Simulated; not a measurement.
A run: a single point on ZrS2, its cell stretched by 1.1% along every direction from the PBE-D3(BJ) one; r2SCAN (PAW, scalar-relativistic without spin-orbit coupling).

Input:

Input:
```yaml
crystal:
  lattice:
    - [3.6748015519, 0, 0]
    - [-1.8374007759, 3.1824714978, 0]
    - [0, 0, 5.7825727208]
  atoms:
    - { symbol: Zr, position: [0, 0, 0] }
    - { symbol: S, position: [0.3333333333, 0.6666666667, 0.2498188486] }
    - { symbol: S, position: [0.6666666667, 0.3333333333, 0.7501811514] }
basis: { ecutwfc: 500, ecutrho_ratio: 4, xc_grid: 4, fft_grid_basis: typed }
kpoints: { mp_grid: { grid: [10, 10, 6] } }
hamiltonian:
  xc: r2scan
  dispersion: none
  pseudopotentials: { kind: paw }
scf: { occupations: { method: fermi_dirac, width: 0.05 }, convergence: { dr2_threshold: 0.0000000003 } }
output: { forces: true, stress: true }
checkpoint: { write: state.ck, write_every: 1000 }
```

Output (explanatory and most iteration lines left out):

```
Pseudopotential: Zr, paw, valence charge 12
Pseudopotential: S, paw, valence charge 6
Crystal: 3 atoms, lattice volume = 67.627 Å³
Basis set: ecut = 500 eV, 1725 PW (Γ), exchange–correlation on 108×108×180 points (64 copies of the dense FFT grid, shifted against one another)
Bands: 16, of which v1, the nominal top of the filled ones, is band 12 counted from 1 (11 counted from 0)
Symmetry: 12 space group operations
Space group: P-3m1 (ITA 164), of the structure as read, at distance tolerance 4.1e-5 Å
k-points: 72 of 600
Functional: x = r2scan, c = r2scan; τ floored in thin density (d = 2e-4 eV/Å³)
SCF iter   1: F=—  HF=-6012.007057 eV  |F-HF|=—  |Δ(HF+E_count)|=         —  Δρ=7.64e-3  dr2=7.70e-2  dr2_τ=3.54e-2  ethr=1.77e-3  ⟨swp⟩=5.7  Hψ=6441  notcnv=0
SCF iter   2: F=—  HF=-6012.027852 eV  |F-HF|=—  |Δ(HF+E_count)|=   2.08e-2  Δρ=3.64e-3  dr2=8.71e-3  dr2_τ=1.36e-3  ethr=3.21e-4  ⟨swp⟩=3.0  Hψ=2868  notcnv=0
SCF 1 converged in 8 iterations: F = -6012.027573 eV  dr2 = 7.36e-11
SCF converged after 8 iterations
Free energy (F): -6012.027573 eV
Internal energy: -6012.027572 eV  (E = F + TS)
E sigma→0 (E₀):  -6012.027572 eV
Entropy (-TS):   -0.000000 eV (-0.000 meV/atom)
Fermi energy:    7.661640 eV
--- Forces (eV/Å), atoms counted from 1 ---
  atom   1  Zr    -0.00000000    -0.00000000     0.00000000
  atom   2  S      0.00000000    -0.00000000    -0.10045317
  atom   3  S     -0.00000000     0.00000000     0.10045317
--- Stress (GPa, compression-positive) ---
        0.766382      -0.000000      -0.000000
       -0.000000       0.766382       0.000000
       -0.000000       0.000000       1.097544
  P = ⅓ Tr σ = 0.8768 GPa (8.768 kbar)
```

The r2SCAN run is a single point at the PBE-D3(BJ) geometry of the stretched cell, so its stress is not that of a cell relaxed with either functional. No symmetry-breaking start was tried, so stability is untested.
